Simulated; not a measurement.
```yaml
crystal:
  lattice:
    - [1.65389, 0.95487, 6.53187]
    - [-1.65389, 0.95487, 6.53187]
    - [0.00000, -1.90975, 6.53187]
  atoms:
    - { symbol: Se, position: [0.33322, 0.33322, 0.33322] }
    - { symbol: Mo, position: [0.75107, 0.75107, 0.75107] }
    - { symbol: Se, position: [0.50218, 0.50218, 0.50218] }
```

No spin polarisation.

Method: r2SCAN+rVV10, PAW, cutoff 500 eV, no spin-orbit coupling, earlier PAW set. Γ-centred 12×12×12 mesh, Fermi–Dirac width 0.05 eV.

Task: Predict the gap character (in this cell's own zone, which can be folded).

Result: Indirect, T → Γ–S₀ (53 % along).

Task: Predict the band gap.

Result: 1.01 eV.

Stability against distortions was not tested. The cell was made from MoSe2 in the 2H-MoS2 type structure (space group P6_3/mmc, No. 194; layered, stacked along the Cartesian z axis) by this change: the layers are restacked (one layer a cell, next layer shifted by a/√3 one way, start R3m; a/√3 is a third of the long diagonal of a hexagonal layer's cell, and shifts in brackets are in units of the in-plane vectors) and relaxed.
